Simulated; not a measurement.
A periodic model of liquid or glassy (it is in mid-quench) W16Si12N24: The frame is taken from the quench, at a set temperature of 2392 K (mean kinetic temperature of the ramp that ends there 2466 K), run with the CHGNet potential and a short-range wall. N atoms were pushed apart under 1.9 Å during the dynamics, to hinder bonds among them. The volume is set by the preparation, not predicted. It is a model cell: composition and starting density were chosen by hand, and all elements were melted together. Formal charges leave 72 electrons over. Levels lie close to the Fermi energy in this frame, and no moments were tried. The stretch lasted under a few ps.

```
CELL_PARAMETERS angstrom
      8.46296     0.00000     0.00000
      0.00000     8.46296     0.00000
      0.00000     0.00000     8.46296
ATOMIC_POSITIONS crystal
  W  0.38307 0.15871 0.19438
  W  0.17998 0.80073 0.95235
  W  0.63998 0.62815 0.38174
  W  0.45263 0.82178 0.51540
  W  0.08524 0.82707 0.68347
  W  0.58454 0.28904 0.43943
  W  0.11237 0.98158 0.26458
  W  0.36078 0.47020 0.56678
  W  0.70510 0.69830 0.73472
  W  0.68159 0.28595 0.12758
  W  0.47569 0.72634 0.05907
  W  0.52765 0.48207 0.89789
  W  0.01469 0.49728 0.61567
  W  0.87749 0.48073 0.91831
  W  0.72298 0.20011 0.81042
  W  0.39553 0.02204 0.80491
  Si 0.19040 0.64786 0.31874
  Si 0.90822 0.32958 0.35478
  Si 0.64840 0.96149 0.90030
  Si 0.38697 0.70994 0.76135
  Si 0.73944 0.44815 0.65208
  Si 0.43736 0.44380 0.20360
  Si 0.73956 0.94983 0.60277
  Si 0.78676 0.98747 0.20229
  Si 0.23209 0.20986 0.58710
  Si 0.86705 0.68682 0.15312
  Si 0.23535 0.46990 0.94488
  Si 0.02531 0.18958 0.86533
  N  0.84198 0.77282 0.54582
  N  0.20497 0.64513 0.10453
  N  0.53922 0.06652 0.61102
  N  0.05891 0.28608 0.66003
  N  0.23384 0.00609 0.64784
  N  0.90009 0.01935 0.75002
  N  0.85710 0.43800 0.16925
  N  0.35547 0.94515 0.18488
  N  0.03648 0.64999 0.82306
  N  0.94856 0.10052 0.34209
  N  0.97009 0.89256 0.11582
  N  0.20802 0.07455 0.93530
  N  0.70335 0.73286 0.97121
  N  0.79482 0.09847 0.01235
  N  0.36068 0.22477 0.42445
  N  0.66050 0.11181 0.28131
  N  0.67915 0.80109 0.21801
  N  0.34053 0.35898 0.76422
  N  0.39460 0.61435 0.34810
  N  0.76630 0.44400 0.44186
  N  0.17268 0.78723 0.43944
  N  0.50830 0.18120 0.95243
  N  0.07515 0.37014 0.97351
  N  0.06744 0.50562 0.37071
```

Computed with PBE, scalar-relativistic without spin-orbit coupling (plane waves to 420 eV, PAW). Sampling: one k-point at (1/4, 1/4, 1/4); Fermi-Dirac width 0.1 eV; no spin polarisation. One k-point is coarse where levels lie close to the Fermi energy, as here: forces can move by some tenths of an eV/Å on a denser mesh.

Problem. What static pressure (without the ions' kinetic part) does the frame have on this sampling and cutoff?

Solution. 8.97 GPa

Problem. Give the DFT forces beside those of the CHGNet potential, and the mean absolute difference of the components.

Solution. 
```csv
atom,Fx,Fy,Fz,Fx CHGNet,Fy CHGNet,Fz CHGNet
W1,0.28,0.46,-0.22,0.50,-0.89,-1.78
W2,0.28,6.23,1.18,-0.80,4.77,1.43
W3,-0.14,2.10,-0.63,-0.55,1.45,-0.04
W4,-1.50,1.06,0.76,-1.87,1.24,-0.83
W5,-3.57,2.32,-6.22,-2.50,1.08,-5.06
W6,0.75,-3.26,0.88,0.53,-2.22,0.79
W7,3.21,-1.86,1.05,2.16,-2.13,0.59
W8,3.17,2.38,0.55,1.07,1.56,-1.00
W9,-1.28,2.30,0.02,-0.82,3.53,0.54
W10,0.96,1.65,-2.98,-0.25,0.77,-1.31
W11,0.77,2.69,1.22,0.54,1.86,0.92
W12,-0.51,-2.86,-1.25,0.07,-3.03,-1.14
W13,1.22,3.88,-0.65,1.58,3.01,-2.06
W14,-1.50,0.79,1.59,-0.44,0.43,1.59
W15,-0.46,2.83,-1.84,-0.38,2.31,-2.21
W16,-0.66,0.98,1.55,-0.46,-0.06,1.40
Si17,1.07,-3.32,-4.57,0.86,-3.50,-3.47
Si18,2.52,1.08,-3.18,2.58,-0.12,-1.70
Si19,1.84,-4.90,2.97,1.21,-4.62,2.80
Si20,0.09,-0.62,0.27,0.24,-0.65,1.31
Si21,-1.94,-3.01,0.22,-2.43,-4.06,-0.22
Si22,0.25,1.88,-0.63,1.03,2.44,-0.22
Si23,0.52,1.13,-0.24,0.65,1.98,0.07
Si24,1.94,-0.80,-1.29,2.54,-1.04,-0.87
Si25,0.75,-1.64,0.88,0.69,-1.00,0.90
Si26,-0.53,0.24,-1.21,-1.59,-0.22,-0.46
Si27,2.69,1.55,0.55,1.58,1.17,0.13
Si28,0.86,-0.19,-0.65,1.27,-0.78,-0.65
N29,0.59,-0.32,-0.27,-0.16,-0.26,0.36
N30,1.04,-3.10,2.79,1.10,-2.24,1.84
N31,1.48,-0.20,-1.08,2.18,-0.63,-0.86
N32,0.37,-2.66,0.39,-0.26,-2.19,0.47
N33,-0.92,1.62,-2.71,-0.71,0.87,-3.00
N34,1.03,-0.75,-1.64,0.49,0.26,-0.79
N35,-1.27,-1.21,0.13,-0.57,0.75,-1.21
N36,-0.87,-3.20,0.31,-0.25,-2.20,-0.09
N37,-1.27,-2.29,0.27,-0.49,-1.00,-0.20
N38,-0.57,2.82,0.75,-0.61,2.54,0.60
N39,-0.15,-2.37,0.25,0.01,-2.07,-0.09
N40,-2.69,-0.48,1.09,-1.77,-0.40,0.79
N41,1.82,-1.21,-1.94,0.91,-0.57,-1.94
N42,-0.46,-1.04,2.80,-0.23,-0.91,1.35
N43,-3.28,0.12,-0.11,-2.26,1.02,0.81
N44,-3.64,1.09,2.08,-4.16,1.57,1.57
N45,0.09,-0.20,1.95,0.68,0.27,1.80
N46,-0.69,-0.56,0.12,0.07,0.61,0.45
N47,-0.14,0.28,-0.27,0.60,-0.17,0.64
N48,1.70,-0.54,2.09,1.55,-0.10,0.80
N49,-0.61,7.15,2.08,-0.49,6.60,3.32
N50,0.55,0.82,0.56,0.62,0.71,1.05
N51,-1.50,-3.08,-0.39,-1.78,-2.93,-0.03
N52,-1.73,-3.79,2.59,-1.52,-2.80,2.90
```
(forces in eV/Å)
Mean absolute difference 0.607 eV/Å against an r.m.s. DFT component of 1.96 eV/Å.
